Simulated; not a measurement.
A relaxation of the atoms of ZrB2 (AlB2 type, P6/mmm; P6mm with the Zr atom displaced along c at the start; 3 atoms in the cell) with the program.

Level of theory: PBE (plane waves, PAW).

The change in words: one atom moved by 0.15 angstrom; relax: default → atoms; relax.f_tol: default → 0.01 eV/Å. Reference geometry:
```
CELL_PARAMETERS angstrom
      1.59292    -2.75903     0.00000
      1.59292     2.75903     0.00000
      0.00000     0.00000     3.54765
ATOMIC_POSITIONS crystal
  Zr 0.00000 0.00000 0.00000
  B  0.33333 0.66667 0.50000
  B  0.66667 0.33333 0.50000
```

Reference input (self-consistent single point, DFT, PBE, plane waves, default PAW files): basis.ecutwfc = 420 eV; kpoints.mp_grid.grid = 12 12 9; hamiltonian.xc = pbe; hamiltonian.pseudopotentials = {kind: paw} (the program's default PAW files); scf.occupations.method = fermi_dirac; scf.occupations.width = 0.1 eV. This run's input differs from it in these lines:

```diff
@@ -6,3 +6,3 @@
   atoms:
-    - { symbol: Zr, position: [0.000000, 0.000000, 0.000000] }
+    - { symbol: Zr, position: [0.000000, 0.000000, 0.042282] }
     - { symbol: B, position: [0.333333, 0.666667, 0.500000] }
@@ -18,2 +18,4 @@
   occupations: { method: fermi_dirac, width: 0.1 eV }
+relax:
+  f_tol: 0.01
 output:
```

The program printed (abridged):

```
   [... SCF lines of the steps left out ...]
relax step   1: F+E_penalty+E_count = -4498.56966278 eV  Δ(F+E_penalty+E_count) = +0.000e0 eV  max|allowed force component| = 2.103e0 eV/Å  Δτ_max = 0.0000 Å  (6 SCF iters, dr2 threshold 2.50e-6 eV, accepted)
relax step   2: F+E_penalty+E_count = -4498.71625876 eV  Δ(F+E_penalty+E_count) = -1.466e-1 eV  max|allowed force component| = 4.915e-1 eV/Å  Δτ_max = 0.1241 Å  (6 SCF iters, dr2 threshold 1.00e-4 eV, accepted)
relax step   3: F+E_penalty+E_count = -4498.72511571 eV  Δ(F+E_penalty+E_count) = -8.857e-3 eV  max|allowed force component| = 2.953e-3 eV/Å  Δτ_max = 0.0239 Å  (6 SCF iters, dr2 threshold 1.51e-5 eV, accepted)
relax step   4: F+E_penalty+E_count = -4498.72511571 eV  Δ(F+E_penalty+E_count) = -1.000e-11 eV  max|allowed force component| = 2.952e-3 eV/Å  Δτ_max = 0.0000 Å  (6 SCF iters, accepted)
the relaxation is at rest under the 12 symmetry operations that the run kept from its start: a minimum is not shown …
Stability not checked: this state was not tested for a lower state beside it, because too few of the mixer's solves of this state at the end of the SCF gave a …
Free energy (F): -4498.725116 eV
Internal energy: -4498.717062 eV  (E = F + TS)
E sigma→0 (E₀):  -4498.721089 eV
Entropy (-TS):   -0.008053 eV (-2.684 meV/atom)
Fermi energy:    15.594775 eV
--- Forces (eV/Å), atoms counted from 1 ---
  atom   1  Zr     0.00000000     0.00000000     0.00295209
   [... lines left out ...]
  F+E_penalty+E_count = -4498.72511571 eV   max|allowed force component| = 2.952e-3 eV/Å
  atoms:
    - { symbol: Zr, position: [-8.03250695126906e-35, -1.3461759740164697e-34, 0.014053198840562438] }
    - { symbol: B, position: [0.33333333333333326, 0.6666666666666666, 0.5141144005797188] }
    - { symbol: B, position: [0.6666666666666666, 0.33333333333333326, 0.5141144005797188] }
```

The run converged.  The full log also holds: “iter 5 did not close the SCF: its close was put off for the readings that it lacked (scf_convergence_deferred on its scf_iter line)”. The full log also holds: “iter 5 did not close the SCF: its close was put off for the readings that it lacked (scf_convergence_deferred on its scf_iter line)”.

Summary of the result:
- Free energy E − TS (on the zero of these files) = -4498.7251 eV
- Fermi level (on the code's own zero) = 15.59 eV
- Pressure = -2.57 GPa
- Largest force (vector length) = 0.003 eV/Å
- Relaxation steps = 4

The starting cell has typed, rounded lattice constants, without a prior relaxation at this level. Its lattice was rescaled by up to half a per cent. For this run, on top of that: one atom moved by 0.15 angstrom. The relaxation keeps the symmetry of its start, so its end need not be a minimum. The program's pressure includes its estimate of the finite-basis (Pulay) stress.

Keys are those of the program.
